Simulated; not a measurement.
## Au under a change: tensor shear ε_xy = +0.29 %

Take Au in the fcc (Cu type) structure (space group Fm-3m, No. 225; a = 4.125 Å; relaxed with 0.1 eV smearing) as the base. Axes: x, y, z lie along the cube axes.

Modification: tensor shear ε_xy = +0.29 % (engineering shear γ = 0.0058); the atoms relax in the strained cell.

The values are results of an electronic-structure code, r2SCAN, PAW, cutoff 500 eV, without spin-orbit coupling, not measurements. k-mesh 27×27×27 (Γ-centred); smearing 0.1 eV (Fermi–Dirac).

| quantity | base | changed | shift |
|---|---|---|---|
| space group | Fm-3m (No. 225) | Immm (No. 71) | – |
| shortest interatomic distance | 2.916 Å | 2.908 Å | -0.008 Å |
| energy relative to the base (free energy F) | 0 meV/atom | 0.0 meV/atom | 0.0 meV/atom |
| pressure (mean of the normal stresses, compression positive) | 0.0 GPa | 0.0 GPa | 0.0 GPa |
| band gap | zero | zero | – |
| stress (xx, yy, zz, yz, xz, xy; compression positive) | – | (0.0, 0.0, 0.0, 0.0, 0.0, -0.1) GPa | – |

Final structure:

```
CELL_PARAMETERS angstrom
      0.00598     2.06226     2.06226
      2.06226     0.00598     2.06226
      2.06824     2.06824     0.00000
ATOMIC_POSITIONS crystal
  Au 0.00000 0.00000 0.00000
```

The xy stress is well below what gold's measured shear stiffness would give. Shear stresses of metals depend strongly on k-mesh and smearing together, and this one is from a single setting, so it is no reliable measure of the shear constant.

No phonon test of stability was made.
